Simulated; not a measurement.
Base system: Ni in the fcc (Cu type) structure (space group Fm-3m, No. 225; a = 3.5206 Å; ferromagnetic; relaxed with 0.1 eV smearing). Axes: x, y, z lie along the cube axes.

The values are results of PBE, without spin-orbit coupling, not measurements.

For the base:

| Item | Result |
|---|---|
| Magnetic state | ferromagnetic |

The change: a pure shear with ε_yz = ε_zy = 0.0080; the atoms relax in the strained cell.

Question: Estimate the effect on the energy relative to the base, stress and magnetic state.

Answer: The energy increases by 1.1 meV/atom; the stress (xx, yy, zz, yz, xz, xy; compression positive) comes out as (0.0, 0.1, 0.1, -2.1, 0.0, 0.0) GPa; the magnetic state remains ferromagnetic.

Other magnetic orders, which the real material may have, were not ruled out. No phonon test of stability was made.
